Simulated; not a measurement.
Consider AlP in the zinc blende structure (space group F-43m, No. 216; a = 5.479 Å). Axes: x, y, z lie along the cube axes.

Method: r2SCAN, PAW, cutoff 500 eV, spin-orbit coupling left out.

A first run, uniaxial strain ε_yy = −2.10 %, gives secant values C11 ≈ 140 GPa and C12 ≈ 72 GPa from its stress. A second run applies biaxial strain −2.27 %, plane normal [001], relaxed out of plane.

Q: What does linear elasticity predict for −ε⊥/ε∥ in the second run, and what does the run give?

A: Linear elasticity: 2 C12/C11 = 1.03. The run gives 0.95; any difference comes from nonlinear terms at these strains and numerical noise.

Whether these cells are dynamically stable was not tested.
